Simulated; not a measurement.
**SiC, response to strain**

The reference is SiC (space group P6_3mc, No. 186; a = 3.094 Å, c = 10.129 Å).

Strains are applied to the cell and any free atomic positions relax.

Level of theory: PBE (PAW; 420 eV plane waves; no SOC).

Candidates:
(a) isotropic strain +1.50 %
(b) isotropic strain +3.00 %
(c) isotropic strain +0.75 %

Notes on the quantities. energy relative to the base: free energy F.

Q: Order them by energy relative to the base, highest first.

A: (b) isotropic strain +3.00 % (+52 meV/atom), (a) isotropic strain +1.50 % (+14 meV/atom), (c) isotropic strain +0.75 % (+3.5 meV/atom)

No phonon test of stability was made.
